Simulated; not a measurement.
Sb, pressure series

The reference is Sb in the A7 type structure (space group R-3m, No. 166; a = 4.2686 Å, c = 10.7170 Å (hexagonal axes)).

Cell and atoms are relaxed at each pressure.

The values are results of PBEsol-D3(BJ) (PAW, scalar-relativistic without spin-orbit coupling), earlier PAW set, not measurements.

Computed cases, in order: pressure −2 GPa; pressure −1 GPa; 0 GPa (base); pressure 3 GPa; pressure 7 GPa; pressure 15 GPa; pressure 30 GPa; pressure 50 GPa; pressure 75 GPa; pressure 100 GPa.

### Question
Between which neighbouring cases does the space group change? There may be more than one such place.

### Answer
Twice: between pressure 3 GPa (R-3m (No. 166)) and pressure 7 GPa (Pm-3m (No. 221)), and between pressure 30 GPa (Pm-3m (No. 221)) and pressure 50 GPa (Im-3m (No. 229)). The whole series: pressure −2 GPa: R-3m (No. 166); pressure −1 GPa: R-3m (No. 166); 0 GPa (base): R-3m (No. 166); pressure 3 GPa: R-3m (No. 166); pressure 7 GPa: Pm-3m (No. 221); pressure 15 GPa: Pm-3m (No. 221); pressure 30 GPa: Pm-3m (No. 221); pressure 50 GPa: Im-3m (No. 229); pressure 75 GPa: Im-3m (No. 229); pressure 100 GPa: Im-3m (No. 229).

Load acts through the strain it causes; cell and atoms are relaxed under it. Whether these cells are dynamically stable was not tested. Competing high-pressure phases were not computed. Along this pressure series the A7 structure becomes simple cubic between pressure 3 GPa and pressure 7 GPa, and body-centred cubic between pressure 30 GPa and pressure 50 GPa.
